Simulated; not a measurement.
Take PbI2 in the CdI2 type structure (space group P-3m1, No. 164; a = 4.4389 Å, c = 6.7413 Å; layered) as the base. Axes: x lies along a and z along c of the hexagonal cell.

One thing is altered: the cell is stretched by 4.71 % along z with no lateral relaxation; the atoms relax in the strained cell.

Levels (PAW): PBEsol-D3(BJ) (420 eV, no spin-orbit coupling); r2SCAN (500 eV, without spin-orbit coupling); HSE06 (420 eV, scalar-relativistic without spin-orbit coupling).

One geometry, relaxed with PBEsol-D3(BJ), under each level:

```csv
level,band gap,lowest conduction level above the VBM at special points,electron mass,hole mass
PBEsol-D3(BJ),2.10 eV,A 2.10 eV; Γ 2.41 eV; M 2.58 eV; L 2.79 eV,"0.87 mₑ along k, 0.21 mₑ across (at A)","0.45 mₑ along k, 0.81 mₑ across (at A)"
r2SCAN,2.61 eV,A 2.61 eV; Γ 2.86 eV; M 3.03 eV; L 3.20 eV,"1.1 mₑ along k, 0.23 mₑ across (at A)","0.47 mₑ along k, 0.80 mₑ across (at A)"
HSE06,2.88 eV,A 2.88 eV; Γ 3.16 eV; M 3.34 eV,–,–
```

Single points use the geometry relaxed with PBEsol-D3(BJ). HSE06 gaps are upper bounds (no full band path). With I and Pb present, leaving out spin-orbit coupling can change the band edges. Masses are band curvatures over ±0.01 Å⁻¹ around the edge. Along k means along the line from Γ to the band edge. Whether these cells are dynamically stable was not tested.
